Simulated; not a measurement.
The parent structure is V in the bcc (W type) structure (space group Im-3m, No. 229).

```yaml
crystal:
  lattice:
    - [-1.47949, 1.47949, 1.47949]
    - [1.47949, -1.47949, 1.47949]
    - [1.47949, 1.47949, -1.47949]
  atoms:
    - { symbol: V, position: [0.00000, 0.00000, 0.00000] }
```

The other end (x = 1) is Sc in the bcc (W type) structure (space group Im-3m, No. 229; the high-temperature phase of Sc, which is hcp at ambient conditions): 23.87 Å³/atom, gap zero.

Calculations: PBEsol (plane waves to 420 eV, PAW, no spin-orbit coupling), earlier PAW set.

For the base:

| Property | Value |
|---|---|
| Band gap | zero |
| Shortest interatomic distance | 2.563 Å |

One thing is altered: a fraction x = 0.5 of the V sites is given to Sc, ordered in a cell of 4 atoms (starting symmetry P2_1/m) and fully relaxed.

Tabulated Pauling electronegativity and covalent radius: V 1.63, 1.53 Å; Sc 1.36, 1.70 Å.

Starting cell:

```xyz
4
Lattice="-1.6634 1.6634 1.6634 3.3268 3.3268 0.0000 -1.6634 1.6634 -4.9903" Properties=species:S:1:pos:R:3 pbc="T T T"
V      0.0000     0.0000     0.0000
Sc    -1.6634     1.6634    -1.6634
Sc     0.0000     3.3268    -3.3268
V      0.0000     3.3268     0.0000
```

Problem. Predict the new mixing energy.

Solution. The mixing energy amounts to +0.19 eV/atom (to 0.01 eV only: unlike meshes or grids) (against bcc V and bcc Sc, the latter not the ambient phase).

Problem. Predict the new deviation of the volume from the linear.

Solution. The deviation of the volume from the linear (Vegard-type) interpolation is -4.5 %.

Problem. What does the calculation give for the band gap after the change?

Solution. The band gap stays zero.

Problem. How does this affect the shortest interatomic distance?

Solution. The shortest interatomic distance drops by 0.073 Å to 2.490 Å.

These are small ordered cells, not random alloys; other orderings at the same x differ. The relaxation took the mixed cell well away from the bcc lattice (its b axis went from 4.70 to 4.33 Å), so the changes include this distortion. Whether these cells are dynamically stable was not tested. Starting moments died away, wholly or in part, for x(Sc) = 0.5, 4 atoms, P2_1/m and the base; another magnetic solution may exist. All final runs are without spin polarisation. Sc has a high density of states at the Fermi level and may be magnetic at this level.

The program is a quantum-chemistry and plane-wave code.
